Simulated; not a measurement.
A calculation on L1₂ (Cu3Au-type) Pt₃Co returned lattice constant a 3.945 Å, bulk modulus 180 GPa, magnetic moment on the Co site 2.42 μB.

Which level of theory produced these numbers?
(A) PBE0
(B) B3LYP (VWN-RPA form)
(C) LDA
(D) PBE

B, B3LYP (VWN-RPA form)

The others give: PBE0 3.882 Å, 219 GPa, 2.49 μB; PBE 3.885 Å, 228 GPa, 2.01 μB; LDA 3.801 Å, 288 GPa, 1.80 μB.

Unless a cell is named, each level is at its own relaxed cell (B3LYP (VWN-RPA form) 15.35, LDA 13.73, PBE 14.66, PBE0 14.62 Å³/atom).

Spin-polarised runs: PBE0 (parallel moments), PBE (parallel moments), LDA (parallel moments), B3LYP (VWN-RPA form) (parallel moments).

The program's density-functional and Hartree–Fock values are scalar-relativistic unless marked +SOC, with PAW data made under PBE.
